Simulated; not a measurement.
The reference is RbBr in the rock salt structure (space group Fm-3m, No. 225).

```
CELL_PARAMETERS angstrom
      0.00000     3.50886     3.50886
      3.50886     0.00000     3.50886
      3.50886     3.50886     0.00000
ATOMIC_POSITIONS crystal
  Rb 0.00000 0.00000 0.00000
  Br 0.50000 0.50000 0.50000
```

Cartesian axes are those of the cell as printed.

Calculations: unnamed code, PBE, PAW, cutoff 420 eV, spin-orbit coupling left out.

The change: uniaxial strain ε_zz = +2.00 %, all other strain components held at zero, atoms relaxed at fixed cell.

Q: Predict the stress tensor and what it implies for the stiffness.

A: Stress of the strained cell less that of the base (GPa, compression positive):
```
  -0.08    0.00    0.00
   0.00   -0.08    0.00
   0.00    0.00   -0.47
```

Then −Δσ_ii/ε with ε = 0.0200 gives secant stiffness values (nonlinear terms included at this strain): C33 ≈ 23 GPa.

Stability against distortions was not tested.
